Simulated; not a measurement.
NaYS2: uniaxial strain ε_yy = +2.93 %

The parent structure is NaYS2 (space group R-3m, No. 166; a = 3.9843 Å, c = 20.0450 Å (hexagonal axes); a model cell). Axes: x lies along a and z along c of the hexagonal cell.

It is then changed as follows: uniaxial strain ε_yy = +2.93 %, all other strain components held at zero; the atoms relax in the strained cell.

Calculations: PBE (PAW, no SOC). Settings: 10×10×10 k-points, 0.05 eV Fermi–Dirac smearing.

The volume per atom increases by 0.67 Å³ to 23.64 Å³ and the space group goes from R-3m (No. 166) to C2/m (No. 12). The shortest interatomic distance goes up by 0.009 Å to 2.762 Å and the energy grows by 6.2 meV/atom. The pressure (mean of the normal stresses, compression positive) goes from zero to -1.39 GPa and the band gap increases by 0.03 eV, from 2.32 eV to 2.35 eV. The gap character comes out as indirect, Γ → Y₂ and the smallest direct gap falls by 0.014 eV to 3.09 eV. The valence-band top at Γ (three highest levels, from the VBM) changes from 0.00, 0.00, -0.15 eV to 0.00, -0.08, -0.16 eV and the largest internal atomic displacement comes out as 0.020 Å. The stress (xx, yy, zz, yz, xz, xy; compression positive) comes out as (-0.73, -2.88, -0.58, 0.01, 0.00, 0.00) GPa.

No phonon test of stability was made. Labels are those of the standard path for the cell's own space group.
